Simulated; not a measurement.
The reference is HfS2 in the CdI2 type structure (space group P-3m1, No. 164; a = 3.547 Å, c = 5.577 Å; layered, stacked along the Cartesian z axis). Axes: x lies along a and z along c of the hexagonal cell.

Structures relaxed with PBEsol-D3(BJ) (PAW; 420 eV plane waves; no spin-orbit coupling).

Base:

Simulated powder pattern, Cu Kα, λ = 1.54184 Å (kinematic, ideal powder, no thermal factors, no anomalous dispersion; the 10 strongest lines at most, above 2 %, up to 2θ = 90°):

```csv
2θ (°),I/Imax (%),hkl
15.89,80,(001)
29.07,41,(100)
33.30,100,(101)
43.85,58,(012)
51.52,24,(110)
54.27,22,(111)
57.99,19,(013)
62.74,17,(021)
69.92,15,(202)
85.40,15,(211)
```

Perturbation: uniaxial strain ε_zz = −2.50 %, all other strain components held at zero; the atoms relax in the strained cell.

After the change:

Simulated powder pattern, Cu Kα, λ = 1.54184 Å (kinematic, ideal powder, no thermal factors, no anomalous dispersion; the 10 strongest lines at most, above 2 %, up to 2θ = 90°):

| 2θ (°) | I/Imax (%) | hkl |
|---|---|---|
| 16.30 | 74 | (001) |
| 29.07 | 41 | (100) |
| 33.50 | 100 | (101) |
| 44.50 | 56 | (012) |
| 51.52 | 24 | (110) |
| 54.41 | 21 | (111) |
| 59.19 | 17 | (013) |
| 62.87 | 17 | (021) |
| 70.40 | 15 | (202) |
| 85.51 | 15 | (211) |

The indices refer to the base's conventional cell; one index is shown for lines that coincide.

Whether these cells are dynamically stable was not tested.
